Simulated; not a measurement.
# Antifluorite Rb₂S

Level of theory: PBEsol-D3(BJ) (PAW).

Run with plane-wave cutoff 520 eV, 8×8×8 k mesh, Fermi–Dirac smearing 0.01 eV, scalar-relativistic PAW data made under PBE.

Cell (relaxed at this level):

```cif
data_Rb2S
_chemical_formula_sum 'Rb2 S1'
_space_group_name_H-M_alt 'P 1'
_space_group_IT_number 1
_cell_length_a 5.32012
_cell_length_b 5.32012
_cell_length_c 5.32012
_cell_angle_alpha 60.000
_cell_angle_beta 60.000
_cell_angle_gamma 60.000
loop_
_space_group_symop_operation_xyz
  'x, y, z'
loop_
_atom_site_label
_atom_site_type_symbol
_atom_site_fract_x
_atom_site_fract_y
_atom_site_fract_z
_atom_site_occupancy
Rb1 Rb 0.25000 0.25000 0.25000 1
Rb2 Rb 0.75000 0.75000 0.75000 1
S1 S 0.00000 0.00000 0.00000 1
```

- bulk modulus B0 = 20.2 GPa
- band gap = 2.11 eV
- smallest direct gap on the k points sampled = 2.63 eV
- pressure derivative B′ of the bulk modulus = 4.5

Spin–orbit coupling is not included.

Computing time: roughly 30 core-seconds.

The program is a first-principles code.
